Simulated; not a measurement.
Input for TaS2 alone, frozen as in the stack (TaS2 trigonal-prismatic (1H)):

Input:
```yaml
crystal:
  lattice:
    - [3.312845022, 0.0, 0.0]
    - [-1.656422511, 2.869007948, 0.0]
    - [0.0, 0.0, 24.49]
  atoms:
    - { symbol: S, position: [0.666666667, 0.333333333, 0.350426482] }
    - { symbol: Ta, position: [0.333333333, 0.666666667, 0.414530564] }
    - { symbol: S, position: [0.666666667, 0.333333333, 0.478748806] }
  symmetry: { detect: true }
basis:
  ecutwfc: 420
  ecutrho_ratio: 4
  xc_grid: 2
kpoints:
  mp_grid: { grid: [15, 15, 1] }
hamiltonian:
  xc: pbe
  dispersion: none
  pseudopotentials: { kind: paw }
scf:
  n_extra_bands: 13
  occupations: { method: fermi_dirac, width: 0.05 }
output:
  forces: true
  eigenvalues: true
efield:
  axis: 3
  dipole_correction: true
```

Method: PBE (plane waves to 420 eV, PAW). Scalar-relativistic, without spin–orbit coupling; the runs are not spin-polarised. Its k-point mesh 15×15×1, Fermi–Dirac width 0.05 eV. A dipole correction is on.

Problem. What does the end of the output print (band table and long remarks left out, numbers rounded to eight decimals)?

Solution. 
```
SCF converged after 7 iterations
Free energy (F): -11739.559753 eV
Harris-Foulkes:  -11739.559753 eV  (|F-HF|=3.85e-8)
Internal energy: -11739.541017 eV  (E = F + TS)
E sigma→0 (E₀):  -11739.550385 eV
Entropy (-TS):   -0.018736 eV (-6.245 meV/atom)
Fermi energy:    -2.034611 eV
Dipole field:    D = -0.000288 V/Å  (p = -0.000370 e·Å, saw-weighted, corrected)
Work function:   Φ+ = 5.9072 eV   Φ− = 5.9001 eV
Levels:          The Fermi level and band energies are counted from a zero that moves with the ramp; work functions are not
--- Per-component energies (eV) ---
  E_band       = -481.052196
  E_kinetic    = 580.124352
  E_local      = -17637.742620  (includes V_loc(G=0)·N_el)
  E_nonlocal   = 71.120590
  E_hartree    = 8503.977978
  E_xc         = -413.123233
  E_vxc        = -379.469442  (∫ρ·V_xc dr)
  E_paw        = -9597.241102  (= ΣΔE_a)
  E_vpaw       = -123.042788  (= ΣTr[D̂ρ^β])
  E_aug_tail   = 0.000157  (compensation charges beyond the density's cutoff)
  E_efield     = 0.000000  (sawtooth field / dipole correction)
  E_vefield    = -0.000005  (∫n·V_field dr)
  E_ewald      = 6753.342862
  E_smearing   = -0.018736  (= −TS)
  E_closure    = 0.000000  (closes the sum)
  Σ components = -11739.559753   (vs F -11739.559753, Δ=0.00e0)
--- Forces (eV/Å), atoms counted from 1 ---
  atom   1  S      0.00000000    0.00000000    -0.01955437
  atom   2  Ta     0.00000000    0.00000000     0.03216760
  atom   3  S      0.00000000    0.00000000    -0.01259644
  max |Σ_I F_I| component: 1.68e-5 eV/Å
```

Cost: about 11 core-seconds (a rough figure).
